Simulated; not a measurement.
# KI: element substitutions

Consider KI in the rock salt structure (space group Fm-3m, No. 225; a = 7.183 Å).

Each row replaces one element on all its sites; cell and atoms are relaxed.

The values are results of an electronic-structure code, PBE, PAW, cutoff 420 eV, scalar-relativistic without spin-orbit coupling, earlier PAW set, not measurements.

```tsv
change	band gap	density
base	3.85 eV	2.98 g/cm³
I → Te	zero	3.06 g/cm³
I → Cl	5.05 eV	1.91 g/cm³
K → Ca	zero	4.17 g/cm³
```

With I present, leaving out spin-orbit coupling can change the band edges. Stability against distortions was not tested. As relaxed here, KTe and CaI are hypothetical phases, not in the database extracts checked. All final runs are without spin polarisation. An odd electron count without spin: KTe and CaI.
